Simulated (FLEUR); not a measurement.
Worked example: self-consistent single point of YBrO (P4/nmm, 6 atoms in the cell) in FLEUR.

Computed with LDA (Perdew-Zunger), all-electron FLAPW (FLEUR), scalar-relativistic valence in FLEUR.

```
CELL_PARAMETERS angstrom
      3.81821     0.00000     0.00000
      0.00000     3.81821     0.00000
      0.00000     0.00000     8.59219
ATOMIC_POSITIONS crystal
  Y  0.00000 0.50000 0.13019
  Y  0.50000 0.00000 0.86981
  Br 0.00000 0.50000 0.67878
  Br 0.50000 0.00000 0.32122
  O  0.00000 0.00000 0.00000
  O  0.50000 0.50000 0.00000
```

Reference input (self-consistent single point, DFT, PBEsol, all-electron FLAPW (FLEUR), scalar-relativistic valence): Kmax = 4.4 1/bohr; GmaxXC = 17.6 1/bohr; xcFunctional = PBEs; jspins = 1; l_soc = F; mode = hist; fermiSmearingEnergy = 0.00183747 Htr; mesh (inpgen div1-3) = 7 7 3; inpgen gamma flag = false; Gmax = 17.6 1/bohr; numbands = 0; maxIterBroyd = 99. This run's input differs from it in these lines:

```diff
@@ -18,3 +18,3 @@
 &comp jspins=1 /
-&exco xctyp='PBEs' /
+&exco xctyp='pz' /
 &kpt div1=7 div2=7 div3=3 /
@@ -31,3 +31,3 @@
       <coreElectrons ctail="T" frcor="F" kcrel="0" coretail_lmax="0"/>
-      <xcFunctional name="PBEs" relativisticCorrections="F"/>
+      <xcFunctional name="pz" relativisticCorrections="F"/>
       <magnetism jspins="1"/>
```

Log, with long lists cut:

```
 Iteration:     1   Distance:      16.73196550 me/bohr^3
 Iteration:     2   Distance:      13.96524475 me/bohr^3
 Iteration:     3   Distance:       5.37077644 me/bohr^3
 Iteration:     4   Distance:       5.31827720 me/bohr^3
 Iteration:     5   Distance:       3.54916699 me/bohr^3
   [... 9 lines left out ...]
 Iteration:    15   Distance:       0.00023677 me/bohr^3
 Iteration:    16   Distance:       0.00005210 me/bohr^3
 Iteration:    17   Distance:       0.00003752 me/bohr^3
 Iteration:    18   Distance:       0.00000525 me/bohr^3
 Reset of history
 Run finished successfully
 Stop message:
   Structural relaxation: new displacements generated

[file out, last iteration]
             iter=     19
[...]
          total density-effective poten   -1.9547369402E+04
          total charge density-energy d   -4.0602919550E+02
 Updated energy parameters for spin:           1
[...]
 fermi energy and band-weighting factors:

[...]
FERMIE:
          first approx. to ef    (T=0)  :   0.189475 htr   (energy of the highest occ. eigenvalue)
          number of occ. states  (T=0)  :        480
          first approx. to seigv (T=0)  : -11.571190 htr
          sum of weights of occ. states :  24.000000
          sum of semicore charge        :   0.000000 e
FERHIS:  Fermi-Energy by histogram:
          bandgap                     :   0.159458 htr
   [... lines left out ...]
          charge neutrality (T=0)     :   0.000000    (zero if the highest occ. eigenvalue is "entirely" occupied)
 Direct bandgap for spin            1 :   0.15945819279534310       Htr
 ---->    free energy=                    -12120.7100343300 htr
   [... lines left out ...]
 TOTAL FORCE FOR ATOM TYPE=  1  X= -1.804   Y=  1.804   Z=  2.114
                       FX_TOT= 0.000000 FY_TOT= 0.000000 FZ_TOT=-0.005041
 TOTAL FORCE FOR ATOM TYPE=  2  X= -1.804   Y=  1.804   Z= -5.216
                       FX_TOT= 0.000000 FY_TOT= 0.000000 FZ_TOT= 0.002405
 TOTAL FORCE FOR ATOM TYPE=  3  X= -1.804   Y= -1.804   Z=  0.000
                       FX_TOT= 0.000000 FY_TOT= 0.000000 FZ_TOT= 0.000000
```

The run converged in 18 iterations. FLEUR gives forces in its relaxation mode, with a further iteration, so its stop message speaks of a relaxation. Against the reference run the largest force goes from 0.052 to 0.259 eV/Å and the gap on the mesh goes from 4.479 to 4.339 eV.

The starting cell comes from a database of computed structures (which also holds hypothetical and non-ambient phases and stackings), without a prior relaxation at this level. Its lattice was rescaled by a random factor within 2.5 % of one. Values depend on the basis (sphere radii, cutoffs, local orbitals), which need not be converged.

Cost on one core of a shared machine: roughly 4 min.
